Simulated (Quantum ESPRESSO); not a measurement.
Quantum ESPRESSO 7.5, DFT, PBE, plane waves, PseudoDojo 0.5 standard norm-conserving PBE (local tails restored to the Coulomb form): MoS2 sheet, 1x1, atoms displaced, 3 atoms. Basis and mesh were picked for this test and aren't claimed converged.

```json
{
 "cell": "3.16, 3.16, 33.13 Å; 90, 90, 120°",
 "distance_to_the_nearest_atom": "2.36 to 2.43 Å",
 "task": "scf",
 "k mesh": "5×5×1",
 "ecutwfc": "80 Ry",
 "ecutrho": "320 Ry",
 "occupations": "fixed",
 "conv_thr": "3e-09 Ry",
 "tprnfor": "true",
 "tstress": "false",
 "k-point pools (-nk)": "8",
 "mixing_mode": "plain (default)",
 "mixing_beta": "0.7 (default)",
 "mixing_ndim": "8 (default)",
 "k-points computed": "13",
 "bands": "13",
 "electrons": "26",
 "G-vectors of the density": "186381",
 "FFT grid": "36×36×360"
}
```

Settings of this run: diago_david_ndim = 2, diagonalization = rmm-davidson, diago_rmm_ndim = 2, diago_rmm_conv = false, diago_full_acc = false, diago_cg_maxiter = 20; 8 ranks.

```tsv
SCF iteration	band solver's avg # of iterations (first pass)	estimated scf accuracy (Ry)
1	2.0	0.45575562
2	6.6	5.13789503
3	3.1	1.31491002
4	3.1	0.02120250
5	7.4	2.03147151
6	3.4	1.22507469
7	3.4	0.66317274
8	3.2	0.31855320
9	3.2	0.10059201
10	8.7	0.21724912
11	2.8	0.14952951
12	3.1	0.02258559
13	3.0	0.00355596
14	3.0	0.00128767
…	…	…
51	2.5	0.01191197
52	3.3	0.00855432
53	3.5	0.00199776
54	3.5	0.00010568
55	7.8	0.00272563
56	2.5	0.00259586
57	3.0	0.00197674
58	3.0	0.00098512
…	…	…
93	3.4	0.00000612
94	3.5	0.00000305
95	4.3	0.00000185
96	3.4	0.00000084
97	3.0	0.00000050
98	3.0	0.00000037
99	3.0	0.00000020
100	6.5	0.00000017
```

It was not converged after the 100 iterations allowed.

Q: Which change of settings makes this cycle converge?

A: This is not unique; one that fits is diago_rmm_ndim = 4 (default) (35 SCF iterations), all else kept. The other changes of this size gave: diago_rmm_ndim = 6 (46). With more settings changed, the fewest of all runs of this system: diagonalization = paro, diago_rmm_ndim = 4 (default) (10). Counts are of single runs.
